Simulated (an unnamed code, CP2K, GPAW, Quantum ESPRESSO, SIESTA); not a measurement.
**One structure in several programs: CdS (P6_3mc, 8 atoms in the cell)**

Self-consistent single point.

```
CELL_PARAMETERS angstrom
      4.18217     0.00000     0.00000
     -2.09109     3.62187     0.00000
      0.00000     0.00000    13.69136
ATOMIC_POSITIONS crystal
  Cd 0.00000 0.00000 0.00000
  Cd 0.00000 0.00000 0.50000
  Cd 0.66667 0.33333 0.75018
  Cd 0.33333 0.66667 0.25018
  S  0.00000 0.00000 0.81216
  S  0.00000 0.00000 0.31216
  S  0.66667 0.33333 0.56329
  S  0.33333 0.66667 0.06329
```

All programs got the same cell, k-point mesh and kind of occupations (in the unnamed code's words: kpoints.mp_grid.grid = 6 6 2; scf.occupations.method = gaussian; scf.occupations.width = 0.1 eV); potentials, basis and cutoffs are each program's usual ones.

```tsv
code	model	pressure (GPa)	largest force (eV/Å)	gap on the mesh (eV)	k-points	cutoff
GPAW	PBE, GPAW PAW datasets PBE (gpaw-data 1.0.1)	-0.07	0.079	–	14	550 eV
unnamed code	PBE, default PAW files	0.18	0.082	1.077	14	420 eV
Quantum ESPRESSO	PBE, GBRV 1.5 ultrasoft (PBE) pseudopotentials	0.29	0.083	1.048	14	40 Ry
CP2K	PBE, GPW, DZVP-MOLOPT-SR-GTH basis, GTH-PBE potentials (GTH_POTENTIALS)	1.31	0.081	1.040	40	grid 500 Ry
SIESTA	GGA PBE, numerical atomic orbitals DZP, PseudoDojo PBE standard norm-conserving potentials (rewritten from UPF to PSML)	-0.27	0.084	1.300	46	grid 300 Ry
```

Size of the force on each atom (eV/Å): Sizes of forces hide their directions.

```json
[
 {"code": "GPAW", "Cd1": "0.007", "Cd2": "0.007", "Cd3": "0.002", "Cd4": "0.002", "S5": "0.070", "S6": "0.070", "S7": "0.079", "S8": "0.079"},
 {"code": "unnamed code", "Cd1": "0.006", "Cd2": "0.006", "Cd3": "0.004", "Cd4": "0.004", "S5": "0.073", "S6": "0.073", "S7": "0.082", "S8": "0.082"},
 {"code": "Quantum ESPRESSO", "Cd1": "0.004", "Cd2": "0.004", "Cd3": "0.004", "Cd4": "0.004", "S5": "0.075", "S6": "0.075", "S7": "0.083", "S8": "0.083"},
 {"code": "CP2K", "Cd1": "0.000", "Cd2": "0.000", "Cd3": "0.003", "Cd4": "0.003", "S5": "0.075", "S6": "0.075", "S7": "0.081", "S8": "0.081"},
 {"code": "SIESTA", "Cd1": "0.011", "Cd2": "0.011", "Cd3": "0.001", "Cd4": "0.001", "S5": "0.075", "S6": "0.075", "S7": "0.084", "S8": "0.084"}
]
```

A dash marks a value that a program does not give, or that is left out as unsure.

No gap is tabulated for GPAW: it is not read from that output, or partly filled or unconverged empty levels leave it unsure.

Gaps are read on the mesh.

The spread over the programs that give each value: pressure within 1.58 GPa; largest force within 0.005 eV/Å; gap on the mesh within 0.260 eV.

The starting cell was generated: these elements placed on a structure prototype, without a prior relaxation; it need not be a known phase or ordering of this composition. Its lattice was rescaled by a random factor within 2.5 % of one.

### Question
Why do the programs differ, and what cannot be compared?

### Answer
Differences of this kind can come from the potentials, where these differ, and from what each basis and cutoff leave unconverged. The valence holds different numbers of electrons (GPAW 72, the unnamed code 104, Quantum ESPRESSO 72, CP2K 72, SIESTA 104). The zero of total energies and Fermi levels follows the potentials and each program's conventions, so they are not compared here. CP2K and SIESTA use small atom-centred bases, whose incompleteness enters pressures, forces and empty levels differently from a plane-wave cutoff. The unnamed code's pressure is given at a fixed set of plane waves, as the other plane-wave codes print theirs; with its correction for the finite basis it is 0.22 GPa. The programs reduce the same mesh by symmetry to different extents, which changes the work and not the result. In the pressure, CP2K (by 1.13) lies more than 1 GPa from the median of the plane-wave programs. In the gap, SIESTA (by 0.238) lies more than 0.12 eV from the median of the plane-wave programs.

Left out of this page: ABINIT (with a known weakness of the program); Elk and FLEUR (stopped by limits of time or memory).

Keys are those of the unnamed code.
